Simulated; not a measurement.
Start of a relaxation of zinc blende SiC, (110) cell, strained to SiC +2.0% (held in plane at the lattice of SiC strained by +2 %):

```xyz
4
Lattice="3.1590 0.0000 0.0000 0.0000 4.4674 0.0000 0.0000 0.0000 3.0537" Properties=species:S:1:pos:R:3 pbc="T T T"
Si     0.0000     0.0000     0.0000
C      1.5795     1.1168     0.0000
Si     1.5795     2.2337     1.5269
C      0.0000     3.3505     1.5269
```

The numbers are results of PBE (plane waves to 420 eV, PAW), not measurements. Spin–orbit coupling is left out. Its k-point mesh 10×7×10, Fermi–Dirac width 0.01 eV.

Held fixed: cell quantities a, b, angles; free forces relaxed under 0.01 eV/Å.

### Question
What does it relax into, and how much energy is released?

### Answer
The energy falls by 0.008 eV, and the end has space group Imm2, which the start had and the run cannot lower.

```xyz
4
Lattice="3.1590 0.0000 0.0000 0.0000 4.4674 0.0000 0.0000 0.0000 3.0811" Properties=species:S:1:pos:R:3 pbc="T T T"
Si     0.0000     0.0042     0.0000
C      1.5795     1.1126     0.0000
Si     1.5795     2.2379     1.5406
C      0.0000     3.3463     1.5406
```
